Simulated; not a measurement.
Base system: Ru in the hcp (Mg type) structure (space group P6_3/mmc, No. 194; a = 2.7058 Å, c = 4.2623 Å).

Method: r2SCAN (PAW, no spin-orbit coupling), earlier PAW set.

Base values:

The lattice parameter a is 270.6 pm and the magnetic state is not spin-polarised. The largest site moment is 0.00 μB.

Modification: Fe takes the place of Ru on all its sites, then cell and atoms are relaxed.

Problem. How does this affect the lattice parameter a?

Solution. The lattice parameter a drops by 17.3 pm (270.6 pm → 253.3 pm).

Problem. Estimate the effect on the magnetic state.

Solution. The magnetic state changes from not spin-polarised to ferromagnetic.

Problem. How does this affect the largest site moment?

Solution. The largest site moment goes from zero to 2.88 μB.

The magnetic state is the one reached from the starting moments; the real material's order can differ, and small cells can't hold many antiferromagnetic ones. Whether these cells are dynamically stable was not tested. Hcp iron is known as a high-pressure phase, and that phase is not ferromagnetic. The Fe run here started from parallel moments and was relaxed at zero pressure, so its lattice parameter and moment belong to a high-spin ferromagnetic state, not to the known phase. Spin-polarised in the final run: Fe; the other runs are not. This is not the structure that Fe has at room temperature and ambient pressure.
